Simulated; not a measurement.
## Thickness series in Mg2Ge

Base system: Mg2Ge in the anti-fluorite structure (space group Fm-3m, No. 225; a = 6.421 Å). Axes: x, y, z lie along the cube axes.

Free-standing slabs (3 atom(s) a layer) normal to [111] with 15 Å of vacuum; in-plane cell held at bulk.

The values are results of DFT with PBE, PAW potentials and a 420 eV plane-wave cutoff, without spin-orbit coupling, not measurements.

Before the change:

- Band gap = 0.17 eV

Task: The aim is a band gap between 0.29 eV and 0.37 eV. Which of these changes reaches it?
A. 4 layers
B. 1 layer
C. 6 layers

Result: C, 6 layers. It gives 0.33 eV; 1 layer gives 0.61 eV; 4 layers gives 0.43 eV. Changes not listed may reach it too

No phonon test of stability was made. The zero or small gap of Mg2Ge can change with the level of theory.
